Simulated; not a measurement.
We look at the energy change on adding 2 H to slab B from H2 (gas). Reaction: cell B + H2 (gas) → cell A. The sign is products less reactants.

Cell A: a slab of Al (fcc, Fm-3m) cut along (111), 14 atoms, hexagonal cell of 5.71 Å (28.3 Å²), symmetry P3m1 within 0.02 Å, 5.7 Å thick under 16 Å of vacuum, in-plane vectors held at the crystal's; planes from bottom to top: Al4 × 3 | H2, its two faces unlike (dipole correction applied); added, foreign or displaced atoms, above the top plane: H bound to 3 Al at 1.90 Å; H bound to 3 Al at 1.93 Å; against B it holds 2 H more, on a cell with four atoms a plane; spin state with PBE: run without spin, k-point mesh 9×9×1.
```yaml
crystal:
  lattice:
    - [5.71423, 0.00000, 0.00000]
    - [2.85711, 4.94866, 0.00000]
    - [0.00000, 0.00000, 21.61005]
  atoms:
    - { symbol: Al, position: [0.16667, 0.16667, 0.37122] }
    - { symbol: Al, position: [0.66470, 0.17061, 0.37096] }
    - { symbol: Al, position: [0.17061, 0.66470, 0.37096] }
    - { symbol: Al, position: [0.66470, 0.66470, 0.37096] }
    - { symbol: Al, position: [0.83535, 0.33233, 0.47825] }
    - { symbol: Al, position: [0.33233, 0.33233, 0.47825] }
    - { symbol: Al, position: [0.83333, 0.83333, 0.47881] }
    - { symbol: Al, position: [0.33233, 0.83535, 0.47825] }
    - { symbol: Al, position: [0.99522, 0.99522, 0.58542] }
    - { symbol: Al, position: [0.50955, 0.99522, 0.58542] }
    - { symbol: Al, position: [0.99522, 0.50955, 0.58542] }
    - { symbol: Al, position: [0.50000, 0.50000, 0.58316] }
    - { symbol: H, position: [0.16667, 0.16667, 0.62518] }
    - { symbol: H, position: [0.83333, 0.83333, 0.63512] }
```

Cell B: a slab of Al (fcc, Fm-3m) cut along (111), 12 atoms, hexagonal cell of 5.71 Å (28.3 Å²), symmetry P-3m1 within 0.02 Å, 4.7 Å thick under 16 Å of vacuum, in-plane vectors held at the crystal's; planes from bottom to top: Al4 × 3; all atoms within 0.5 Å of the crystal's sites, so no reconstruction; spin state with PBE: run without spin, k-point mesh 9×9×1.
```
CELL_PARAMETERS angstrom
      5.71423     0.00000     0.00000
      2.85711     4.94866     0.00000
      0.00000     0.00000    20.66565
ATOMIC_POSITIONS crystal
  Al 0.16667 0.16667 0.38712
  Al 0.66667 0.16667 0.38712
  Al 0.16667 0.66667 0.38712
  Al 0.66667 0.66667 0.38712
  Al 0.83333 0.33333 0.50000
  Al 0.33333 0.33333 0.50000
  Al 0.83333 0.83333 0.50000
  Al 0.33333 0.83333 0.50000
  Al 0.00000 0.00000 0.61288
  Al 0.50000 0.00000 0.61288
  Al 0.00000 0.50000 0.61288
  Al 0.50000 0.50000 0.61288
```

Reference: an isolated H2 molecule (singlet) in a box of 11 × 11 × 13 Å.

Computed with an electronic-structure code (plane waves, PAW), its PAW set soft_1, cutoff 420 eV, 500 eV for r2SCAN. The structures are at rest with PBE, within the held lattices; other levels are single points on them. Neutral cells; Fermi-Dirac smearing of at most 0.10 eV in the solids, energies taken to zero width. The lattices are those relaxed with PBE, so at other levels the solids can be strained, which adds to the spread. A dispersion term (D3(BJ), or D4 for r2SCAN) was computed beside these levels and is taken off wherever the name lacks it. Space groups of crystals are read within 0.01 Å. Static lattices, no vibrational contributions. The structures are the rest points that the relaxations reached, not proven lowest. Values are for these cell sizes. Cell A has symmetry P3m1 within 0.02 Å and got no random move, so less symmetric positions, which may lie lower, weren't tried.

**Question.** What is the computed value (PBE)?

**Answer.** 0.78 eV, for cell B + H2 (gas) → cell A.

**Question.** List the value at the remaining levels and say how far they part.

**Answer.** 
| Functional | value (eV) | less PBE |
|---|---|---|
| r2SCAN | 0.75 | -0.03 |

The levels shown span only 0.03 eV, too little to tell them apart.

The program is a quantum-chemistry and plane-wave code.
